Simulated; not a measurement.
The parent structure is LaCoO3 (10 atoms a cell; an orthorhombic Imma perovskite cell, not the rhombohedral phase found in nature; ferromagnetic).

```yaml
crystal:
  lattice:
    - [4.61656, -2.71131, 0.00000]
    - [4.61656, 2.71131, 0.00000]
    - [-3.07236, 0.00000, 4.35104]
  atoms:
    - { symbol: La, position: [0.24680, 0.75320, 0.75000] }
    - { symbol: La, position: [0.75320, 0.24680, 0.25000] }
    - { symbol: Co, position: [0.00000, 0.50000, 0.00000] }
    - { symbol: Co, position: [0.50000, 0.00000, 0.50000] }
    - { symbol: O, position: [0.31219, 0.68781, 0.25000] }
    - { symbol: O, position: [0.68781, 0.31219, 0.75000] }
    - { symbol: O, position: [0.21605, 0.21619, 0.71605] }
    - { symbol: O, position: [0.78395, 0.78381, 0.28395] }
    - { symbol: O, position: [0.78381, 0.78395, 0.78395] }
    - { symbol: O, position: [0.21619, 0.21605, 0.21605] }
```

All numbers come from PBEsol (plane waves to 420 eV, PAW, no spin-orbit coupling).

One change was made to it. Results:

The shortest interatomic distance decreases by 0.003 Å to 1.912 Å; the density increases by 0.03 g/cm³ to 7.52 g/cm³; the largest site moment is still 1.0 μB; the band gap is still zero.

**Question.** Name the change that was made.
A) P = 0.7 GPa
B) P = −1 GPa
C) P = 7.5 GPa

**Answer.** A, P = 0.7 GPa. For comparison, the shortest interatomic distance in the other runs: P = 7.5 GPa gives 1.884 Å; P = −1 GPa gives 1.920 Å.

The k-mesh is 8×8×8. The parent was relaxed from a triclinic start and ended in Imma; the runs under pressure started in Imma, so their stability against lower symmetry is untested. No Hubbard U is applied, and the spin state is the run's own (LaCoO3 ferromagnetic); the real material is a non-magnetic, low-spin insulator at low temperature, so the ferromagnetic metal here is not its ground state.

The program is a code for electronic structure.
